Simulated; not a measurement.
Relaxation of the outer planes of the (221) surface of rock-salt PbS in its 1x1 cell (cut with top plane Pb + S, bottom plane Pb + S), outermost plane spacing 1.00 Å in the ideal cut.

Computed with PBE (plane waves to 420 eV, PAW).

Slab: 24 atoms, Pb12S12, 11.0 Å thick at the start; k 6x2x1, smearing 0.025 eV, dipole-corrected; all atoms relaxed; held to the start's symmetry, so lower structures may exist; no spin, no spin-orbit, no U.

```json
[
 {"plane": "1", "atoms": "S + Pb", "bulk spacing to the next (Å)": "1.001", "relaxed spacing (Å)": "0.974", "change (%)": "-2.8", "rumpling (Å)": "0.03 (Pb outermost)"},
 {"plane": "2", "atoms": "S + Pb", "bulk spacing to the next (Å)": "1.001", "relaxed spacing (Å)": "0.571", "change (%)": "-43.0", "rumpling (Å)": "0.52 (Pb outermost)"}
]
```
